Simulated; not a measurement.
```yaml
crystal:
  lattice:
    - [0.05872, 4.87328, 5.02033]
    - [6.15367, -0.41460, 5.48696]
    - [5.92983, 5.11351, -0.17914]
  atoms:
    - { symbol: Ga, position: [0.05129, 0.98882, 0.97263] }
    - { symbol: Ga, position: [0.95623, 0.04253, 0.56567] }
    - { symbol: Ga, position: [0.04476, 0.68371, 0.74023] }
    - { symbol: Ga, position: [0.02233, 0.42731, 0.55326] }
    - { symbol: Ga, position: [0.50060, 0.01582, 0.95856] }
    - { symbol: Ga, position: [0.46212, 0.03433, 0.54747] }
    - { symbol: Ga, position: [0.48016, 0.46745, 0.98917] }
    - { symbol: Ga, position: [0.49361, 0.42482, 0.55037] }
    - { symbol: Bi, position: [0.07581, 0.21031, 0.13622] }
    - { symbol: N, position: [0.11778, 0.12722, 0.65577] }
    - { symbol: As, position: [0.09072, 0.61739, 0.14034] }
    - { symbol: N, position: [0.18233, 0.47936, 0.65035] }
    - { symbol: As, position: [0.62531, 0.11167, 0.15145] }
    - { symbol: N, position: [0.61183, 0.12992, 0.64899] }
    - { symbol: Bi, position: [0.66325, 0.60953, 0.11734] }
    - { symbol: As, position: [0.61693, 0.62653, 0.61922] }
```

Values marked by level come from PBE (plane waves to 420 eV, PAW); PBE with spin-orbit coupling (plane waves to 420 eV, PAW). Geometries and values that name no level are of the first. Values not marked SOC have no spin–orbit coupling. Its k-point mesh 4×4×4, Fermi–Dirac width 0.01 eV.

Q: Give the composition and order of this alloy cell, and its volume, bond lengths and gap.

A: A 16-atom cell of Ga(As,N,Bi) started in the zinc blende structure, site fractions As 0.375, N 0.375, Bi 0.250, short-range order -0.08 among the nearest mixed sites of the first mixed sublattice (0 is random, a negative value favours unlike neighbours), space group P1 at the end, its cell sheared by up to 4° against the end member's.
| Item | Value |
|---|---|
| volume per atom | 20.79 Å³ |
| Ga–N bonds (within 1.22 times the sum of covalent radii) | 2.002 Å on average, from 1.854 to 2.117 (11) |
| As–Ga bonds (within 1.22 times the sum of covalent radii) | 2.570 Å on average, from 2.401 to 2.853 (11) |
| Bi–Ga bonds (within 1.22 times the sum of covalent radii) | 2.812 Å on average, from 2.760 to 2.968 (7) |
| check of the structure type | not passed: over a tenth of the atoms count other neighbours than the ideal type within 1.2 times their shortest bond (scaled by covalent radii), so no mixing enthalpy is given |
| PBE gap over the mesh and listed points off it | closed or nearly so |
| PBE+SOC gap over the mesh and listed points off it | closed or nearly so |
